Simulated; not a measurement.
The structure below was relaxed with PBEsol-D3(BJ) (PAW, without spin-orbit coupling), at P = −2 GPa.

```yaml
crystal:
  lattice:
    - [1.66462, -5.05317, 0.00000]
    - [1.66462, 5.05317, 0.00000]
    - [0.00000, 0.00000, 4.06042]
  atoms:
    - { symbol: P, position: [0.89213, 0.10787, 0.06737] }
    - { symbol: P, position: [0.10787, 0.89213, 0.93263] }
    - { symbol: P, position: [0.39213, 0.60787, 0.43263] }
    - { symbol: P, position: [0.60787, 0.39213, 0.56737] }
```

Task: Find the space group and the Wyckoff positions.

Result: Space group Cmce (No. 64); a = 3.329 Å, b = 10.106 Å, c = 4.060 Å, α = β = γ = 90.00°

```csv
atom,site,symmetry,x,y,z
P,8f,m..,0.0000,0.1079,0.0674
```

Task: Describe the coordination.

Result: The crystal has 8 atoms in its conventional cell. Cell: a = 3.3292 Å, b = 10.1063 Å, c = 4.0604 Å, α = 90.00°, β = 90.00°, γ = 90.00°. P is coordinated by 3 P at 2.229–2.248 Å (trigonal pyramidal). (Neighbours: up to the widest gap in distance over summed covalent radii, below 1.35, at either atom.)

Relaxations can't break the symmetry they start with, and stability was not tested.
